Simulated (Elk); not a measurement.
**Several settings converged on Tc (P-3m1, 2 atoms in the cell)**

```
CELL_PARAMETERS angstrom
      1.36315    -2.36104     0.00000
      1.36315     2.36104     0.00000
      0.00000     0.00000     4.36805
ATOMIC_POSITIONS crystal
  Tc 0.33333 0.66667 0.26145
  Tc 0.66667 0.33333 0.75000
```

Base method: Elk 10.2.4 with PBEsol, all-electron FP-LAPW, Elk's shipped species files, APW+lo basis with extra local orbitals.

Base settings: xctype = 22; rgkmax = 8; stype = 3; swidth = 0.00367493 Ha; ngridk = 7 7 4; gmaxvr = 14 1/bohr; nxlo = 2; lorbcnd = true; lmaxi = 3.

Core times come from one kind of shared machine, to one figure; runs under 30 s give none.

**Shifted k-point meshes**

In this ladder: vkloff = 0.5 0.5 0.5.

Only quantities that move along the ladder and can be compared are tabulated.

```csv
ngridk,free energy less the last step's (meV/atom),core time / last (rough)
2 2 2,52.79,–
4 4 2,5.79,–
5 5 3,41.31,–
7 7 4,5.03,–
9 9 5,2.87,0.3
11 11 6,0.62,0.4
13 13 7,-0.17,0.7
16 16 9,0.00,1
```

Coarsest ngridk that holds the free energy within 2 meV/atom of the last step, with all finer ones: 11 11 6, at about 0.4 of the last step's time; the step before is off by 2.9 meV/atom.

**The width of Fermi-Dirac smearing**

In this ladder: ngridk = 12 12 7.

Narrow widths need finer meshes than wide ones, so the last steps can hold mesh noise.

Only quantities that move along the ladder and can be compared are tabulated; pressure and forces are left out, as mesh noise rules them at narrow widths.

```csv
swidth,free energy less the last step's (meV/atom),energy extrapolated to zero width less the last step's (meV/atom)
0.0367493 Ha,-1699.51,-20.32
0.0183747 Ha,-420.09,3.71
0.0110248 Ha,-147.35,1.81
0.00734986 Ha,-62.55,1.11
0.00367493 Ha,-12.24,0.42
0.00183747 Ha,0.00,0.00
```

State of the energy extrapolated to zero width at the end of the ladder: still drifting one way, by 1.1 meV/atom over the last two steps, so the last step is no safe reference.

Widest swidth that holds the free energy within 5 meV/atom: not settled: the last two steps still differ by 12 meV/atom, over half the tolerance, so the ladder does not show it.

The extrapolation to zero width removes most of the smearing's effect on the energy.

**The setting nempty**

The mesh stays at the base's, so the ladder's end is converged at best in this setting alone.

Only quantities that move along the ladder and can be compared are tabulated.

| nempty | free energy less the last step's (meV/atom) |
|---|---|
| 1 per atom | 1.14 |
| 2 per atom | 0.00 |
| 4 per atom | 0.00 |
| 8 per atom | 0.00 |
| 16 per atom | 0.00 |
| 30 per atom | 0.00 |

Coarsest nempty that holds the free energy within 0.5 meV/atom of the last step, with all finer ones: 2 per atom; the step before is off by 1.1 meV/atom.

On the base run: the starting cell has typed, rounded lattice constants, without a prior relaxation at this level. Its lattice was rescaled by up to half a per cent. One atom was moved a little off its site on purpose. Spin polarisation is off. Values depend on the basis (sphere radii, cutoffs, local orbitals), which need not be converged. Without a gap this mesh is coarse (it stands for a supercell whose shortest vector is 17 Å).

Left out of this page: 2 runs of the series outside the window shown, repeating another row's setting, or not comparable.
